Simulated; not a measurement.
CsPbCl$_{3}$ under load (space group P4/mmm), PBEsol with spin-orbit coupling, rigid bands. Condition of this run: uniaxial stress zz = -2 GPa (compression positive) (the target of the relaxation). Band gap 0.72 eV, N_c = 1.77e18 cm⁻³ and N_v = 1.54e18 cm⁻³ at 300 K, conductivity masses along x (a = (5.59, 0.00, 0.00) Å; b = (0.00, 5.59, 0.00) Å; c = (0.00, 0.00, 5.88) Å) of 0.187 mₑ (electrons) and 0.149 mₑ (holes). Take k_BT = 0.02585 eV.

Task: Find the intrinsic carrier density and the intrinsic Fermi level.

Result: n_i = √(N_c N_v) exp(−E_g/2k_BT) = 1.65e18 × exp(−13.93) = 1.5e12 cm⁻³. The level lies (k_BT/2) ln(N_v/N_c) = -2 meV from mid-gap (positive towards the conduction band). Each 0.1 eV added to the gap lowers n_i by a factor of 6.9.

Task: What thermal injection velocity √(2k_BT/πm) limits a ballistic channel along the direction named?

Result: 1.24e7 cm/s for electrons and 1.39e7 cm/s for holes, a ratio of √(m_h/m_e) = 0.893, for dilute carriers.

Task: What built-in voltage has an abrupt junction with N_A = 1e17 and N_D = 1e17 cm⁻³, all dopants ionised?

Result: V_bi = E_g/e − (k_BT/e) ln(N_c N_v/(N_A N_D)) = 0.72 − 0.02585 × 5.61 = 0.58 V, for the computed gap.

The cell is the five-atom perovskite without octahedral tilts, stretched along z. PBEsol with spin-orbit coupling puts the gap of CsPbCl$_{3}$ far below the measured one, so the real n_i is lower by many orders of magnitude and the real built-in voltage much higher. Masses take one relaxation time for all states.
